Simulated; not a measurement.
ZnSe (model structure, started from the alpha GeTe type, Fm-3m, No. 225, 2 atoms in the cell) was calculated with PBE0 (PAW).

Numerical settings: plane-wave cutoff 500 eV, 8×8×8 k mesh, Fermi–Dirac smearing 0.05 eV, scalar-relativistic PAW data made under PBE.

Cell (relaxed with r²SCAN):

```
ZnSe
1.0
    1.87950     1.08513     3.06959
   -1.87950     1.08513     3.06959
    0.00000    -2.17026     3.06959
Zn Se
1 1
Direct
  0.75002   0.75002   0.75002
  0.24998   0.24998   0.24998
```

Q: Predict the band gap.

A: 
band gap: 0.33 eV (on the SCF k mesh)

Note: exact exchange on metals is sensitive to the k mesh and can open a false gap; the relaxation could raise the start's symmetry but not lower it, so the cell can be a saddle point; cell and atoms aren't relaxed at this level (pressure 0.6 GPa).

Spin–orbit coupling is not included.

Computed values are for the static lattice.

Computing time: roughly 5 core-minutes.

A model structure was made by putting elements into a prototype or built by hand; it is no filed structure, need not be a known phase, and can be a saddle point held by its symmetry.
